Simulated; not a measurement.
Base system: AlN in the wurtzite structure (space group P6_3mc, No. 186; a = 3.1138 Å, c = 4.9836 Å).

The change: Ga takes the place of Al on all its sites; the structure is relaxed again.

Levels (PAW): PBEsol (420 eV, no spin-orbit coupling); r2SCAN (500 eV, without spin-orbit coupling); HSE06 (420 eV, without spin-orbit coupling).

One geometry, relaxed with PBEsol, under each level:

```csv
level,band gap,lowest conduction level above the VBM at special points,electron mass,pressure
PBEsol,1.88 eV,Γ 1.88 eV; A 4.21 eV; L 4.30 eV; M 4.94 eV,"0.16 mₑ along c, 0.17 mₑ across (at Γ)",0.00 GPa
r2SCAN,2.35 eV,Γ 2.35 eV; A 4.78 eV; L 4.90 eV; M 5.59 eV,"0.17 mₑ along c, 0.19 mₑ across (at Γ)",0.00 GPa
HSE06,3.19 eV,Γ 3.19 eV; A 5.68 eV; L 5.68 eV,–,–
```

Single points use the geometry relaxed with PBEsol. Their cutoffs differ, which shifts pressures a little. Masses are band curvatures over ±0.01 Å⁻¹ around the edge. No phonon test of stability was made.
